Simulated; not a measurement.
Take a 24-atom supercell of TiN in the rock salt structure (space group Fm-3m, No. 225; a = 4.247 Å) at its relaxed geometry as the base.

(Cell as relaxed with PBE.)

Levels (PAW): PBE (420 eV, spin-orbit coupling left out); PBEsol (420 eV, without spin-orbit coupling).

Each level relaxes its own structure.

The change: a neutral Ti vacancy, atoms relaxed at fixed cell, starting from a slightly rattled geometry.

```csv
quantity,PBE,PBEsol
largest displacement of a host atom from its site in the perfect cell,0.09 Å,…
pressure,-3.5 GPa,…
```

Problem. Predict the PBEsol column.

Solution. 
- largest displacement of a host atom from its site in the perfect cell, PBEsol: 0.08 Å
- pressure, PBEsol: -3.8 GPa

PBE's pressure lies 0.3 GPa above PBEsol's. Neither level is exact; PBEsol is the comparison here, not a measurement.

The cell is small, so the values are those of an ordered compound at a high defect concentration; dilute-limit values will differ. The final runs are not spin-polarised. An odd electron count without spin: TiN.
